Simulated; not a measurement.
Starting geometry of a relaxation of a model of amorphous Zr$_{20}$O$_{41}$Cu$_{2}$, as a machine-learned potential (CHGNet) left it. It is a model cell: composition and starting density were chosen by hand, and all elements were melted together.

```
Cu2Zr20O41
1.0
    9.31158     0.00000     0.00000
    0.00000     9.31158     0.00000
    0.00000     0.00000     9.31158
Zr O Cu
20 41 2
Direct
  0.04435   0.37089   0.38909
  0.00439   0.16359   0.69148
  0.02053   0.53772   0.01129
  0.74270   0.89059   0.09081
  0.31096   0.95441   0.65393
  0.51016   0.16399   0.21355
  0.22012   0.57525   0.73621
  0.89819   0.18956   0.03942
  0.58348   0.70294   0.70083
  0.15233   0.06124   0.27656
  0.51916   0.84431   0.37527
  0.63879   0.40109   0.90006
  0.41001   0.77627   0.00329
  0.08630   0.89598   0.93616
  0.31290   0.22265   0.91721
  0.18622   0.71247   0.33402
  0.89207   0.58333   0.60579
  0.84577   0.95156   0.43236
  0.40476   0.29561   0.53816
  0.67461   0.05293   0.78747
  0.86003   0.49276   0.40403
  0.87179   0.97253   0.91523
  0.30411   0.14925   0.12755
  0.51201   0.91739   0.15205
  0.25552   0.38890   0.42357
  0.31388   0.83796   0.46579
  0.25868   0.17477   0.68205
  0.73507   0.79331   0.29515
  0.53971   0.93911   0.63143
  0.20133   0.69331   0.95017
  0.34791   0.09997   0.39789
  0.90280   0.01955   0.19499
  0.04532   0.25502   0.19816
  0.81871   0.23653   0.82589
  0.48353   0.32414   0.03899
  0.54377   0.66288   0.49259
  0.08602   0.13891   0.91972
  0.83021   0.41389   0.03199
  0.53399   0.60015   0.92428
  0.39682   0.68229   0.22899
  0.99665   0.60428   0.80007
  0.54112   0.32880   0.36059
  0.18873   0.87849   0.14904
  0.67768   0.11704   0.04705
  0.36376   0.74491   0.74329
  0.64631   0.03960   0.35927
  0.02518   0.13973   0.45445
  0.39566   0.46044   0.67953
  0.61424   0.85772   0.89274
  0.71018   0.51688   0.71821
  0.90905   0.72784   0.06184
  0.52684   0.22187   0.78154
  0.00763   0.36743   0.62024
  0.31865   0.97102   0.89448
  0.81610   0.06611   0.61995
  0.09293   0.54298   0.22420
  0.04361   0.86970   0.38138
  0.09572   0.93259   0.71502
  0.19087   0.41099   0.90660
  0.11773   0.62148   0.53683
  0.79693   0.77933   0.59078
  0.84880   0.62255   0.24677
  0.48399   0.51198   0.29889
```

All values below come from PBE, scalar-relativistic without spin-orbit coupling (plane waves to 420 eV, PAW). Sampling: the zone centre alone; Fermi-Dirac width 0.02 eV; no spin polarisation. The cell may change its shape at fixed volume.

Neighbours within Zr-Zr 3.41 Å, Zr-O 2.80 Å, Zr-Cu 3.16 Å, O-O 1.58 Å, O-Cu 2.38 Å, Cu-Cu 2.90 Å count as bonded. Two cations that share two anions don't count as bonded, nor two that share one unless they lie closer than Zr-Zr 3.32 Å, Zr-Cu 3.07 Å, Cu-Cu 2.82 Å.

Q: What does the relaxation do?

A: The energy falls by 38 meV/atom in 27 steps, and the largest force component goes from 0.97 to 0.017 eV/Å. The calculation finished and met its thresholds. Stress components of up to 0.8 GPa stay. Mean coordination at one set of cut-offs (metal atoms count anions alone where O, N, F or Cl are present): Zr 6.75 to 6.70, O 3.44 to 3.37, Cu 3.00 to 2.00.

Q: How do the atoms move (Å, apart from the cell's own change and a common shift)?

A: 
| atom | dx | dy | dz |
|---|---|---|---|
| Cu62 | -0.98 | -0.23 | 0.59 |
| O57 | -0.58 | -0.88 | 0.30 |
| O25 | -0.07 | -0.86 | -0.10 |
| O52 | 0.45 | 0.17 | -0.58 |
| O47 | 0.21 | -0.70 | 0.09 |
| Zr10 | 0.39 | 0.41 | 0.20 |
| O48 | -0.35 | -0.42 | 0.18 |
| O31 | 0.51 | -0.13 | -0.10 |
| O43 | -0.20 | 0.31 | 0.37 |
| Zr17 | 0.11 | 0.45 | -0.18 |
| O53 | 0.31 | -0.36 | -0.02 |
| O60 | 0.24 | -0.37 | -0.13 |
| Zr15 | -0.15 | 0.39 | -0.11 |
| O35 | 0.11 | -0.06 | -0.40 |
| O27 | 0.28 | -0.23 | 0.13 |
| Zr12 | 0.22 | 0.04 | -0.25 |
| O51 | 0.07 | 0.25 | -0.21 |
| O54 | -0.07 | -0.25 | 0.20 |
| Zr3 | -0.18 | 0.25 | 0.08 |
| Zr5 | -0.04 | -0.17 | 0.27 |
| O46 | 0.19 | -0.05 | -0.25 |
| O61 | -0.16 | 0.22 | 0.15 |
| O59 | -0.16 | 0.17 | 0.19 |
| Zr19 | 0.19 | -0.21 | 0.00 |
| O50 | 0.13 | 0.22 | -0.13 |
| O28 | -0.24 | -0.07 | -0.12 |
| Zr1 | 0.13 | 0.23 | 0.06 |
| O22 | 0.01 | 0.22 | -0.14 |
| O23 | 0.08 | 0.23 | -0.08 |
| Zr14 | -0.08 | 0.05 | 0.23 |
| O36 | -0.15 | 0.19 | 0.04 |
| Zr11 | -0.10 | 0.22 | 0.04 |
| O30 | -0.13 | 0.10 | 0.18 |
| O26 | -0.20 | 0.12 | 0.03 |
| Zr6 | 0.09 | 0.07 | -0.20 |
| O21 | 0.04 | -0.10 | 0.20 |
| O33 | -0.11 | 0.01 | 0.20 |
| O55 | -0.01 | 0.10 | -0.19 |
| Zr2 | -0.01 | -0.21 | 0.01 |
| Zr16 | -0.10 | 0.17 | -0.05 |
| O45 | 0.04 | -0.17 | 0.09 |
| Zr20 | 0.07 | 0.08 | -0.15 |
| O58 | -0.01 | -0.12 | 0.14 |
| O42 | -0.08 | 0.06 | -0.15 |
| Zr9 | 0.11 | 0.12 | 0.05 |
| O41 | 0.07 | -0.05 | -0.14 |
| Zr4 | -0.09 | 0.14 | 0.00 |
| O39 | 0.16 | 0.03 | -0.01 |
| Zr18 | 0.10 | -0.01 | -0.13 |
| O40 | -0.14 | 0.07 | 0.00 |
| O29 | -0.10 | 0.07 | -0.06 |
| O34 | 0.08 | 0.09 | -0.05 |
| O24 | -0.10 | 0.06 | -0.07 |
| O49 | 0.03 | 0.12 | -0.04 |
| O44 | 0.05 | 0.08 | -0.07 |
| Cu63 | -0.05 | 0.10 | 0.00 |
| O32 | 0.03 | -0.08 | -0.08 |
| Zr7 | -0.01 | -0.07 | 0.07 |
| O37 | 0.04 | 0.07 | 0.06 |
| Zr13 | 0.00 | -0.09 | 0.02 |
| O56 | 0.03 | 0.07 | 0.02 |
| O38 | 0.02 | 0.06 | 0.00 |
| Zr8 | 0.04 | 0.04 | 0.02 |
